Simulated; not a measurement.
A geometry from early in the relaxation of S on the 1x1 (100) surface of rock-salt TiN (cut with top plane N + Ti), one in a 2x2 cell, started at the site 'bridge N-Ti (span 2.1 Å)'.

Host crystal: rock-salt TiN, a metal or without a clear band gap (PBE).

```
CELL_PARAMETERS angstrom
      6.00603     0.00000     0.00000
      0.00000     6.00603     0.00000
      0.00000     0.00000    25.50000
ATOMIC_POSITIONS crystal
  N  0.00000 0.00000 0.37332
  N  0.00000 0.50000 0.37332
  N  0.50000 0.00000 0.37332
  N  0.50000 0.50000 0.37332
  Ti 0.25000 0.25000 0.37990
  Ti 0.25000 0.75000 0.37990
  Ti 0.75000 0.25000 0.37990
  Ti 0.75000 0.75000 0.37990
  N  0.25000 0.25000 0.45741
  N  0.25000 0.75000 0.45741
  N  0.75000 0.25000 0.45741
  N  0.75000 0.75000 0.45741
  Ti 0.00000 0.00000 0.45964
  Ti 0.00000 0.50000 0.45964
  Ti 0.50000 0.00000 0.45964
  Ti 0.50000 0.50000 0.45964
  N  0.00000 0.00000 0.54259
  N  0.00000 0.50000 0.54259
  N  0.50000 0.00000 0.54259
  N  0.50000 0.50000 0.54259
  Ti 0.25000 0.25000 0.54036
  Ti 0.25000 0.75000 0.54036
  Ti 0.75000 0.25000 0.54036
  Ti 0.75000 0.75000 0.54036
  N  0.25000 0.25000 0.62668
  N  0.25000 0.75000 0.62668
  N  0.75000 0.25000 0.62668
  N  0.75000 0.75000 0.62668
  Ti 0.00000 0.00000 0.62010
  Ti 0.00000 0.50000 0.62010
  Ti 0.50000 0.00000 0.62010
  Ti 0.50000 0.50000 0.62010
  S  0.12500 0.12500 0.71845
```

Set-up: 33 atoms, 6.5 Å thick at the start under the adsorbate (thin: gaps and levels are the slab's own); mesh 5x5x1; 0.1 eV smearing; dipole correction on; one frame; symmetry of the start imposed; no spin, no spin-orbit, no U, no dispersion correction.

**Question.** Which of the free atoms feel forces over three tenths of the largest in PBE, and what are they? Held atoms (counted from 1): 1, 2, 3, 4, 5, 6, 7, 8, 9, 10, 11, 12, 13, 14, 15, 16.

**Answer.** 

```tsv
atom	Fx (eV/Å)	Fy	Fz
Ti29	0.06	0.06	3.20
S33	-0.12	-0.12	-1.47
N25	0.54	0.54	-1.04
Ti30	0.13	-0.17	1.21
Ti31	-0.17	0.13	1.21
N26	0.17	-0.41	-1.03
N27	-0.41	0.17	-1.03
```
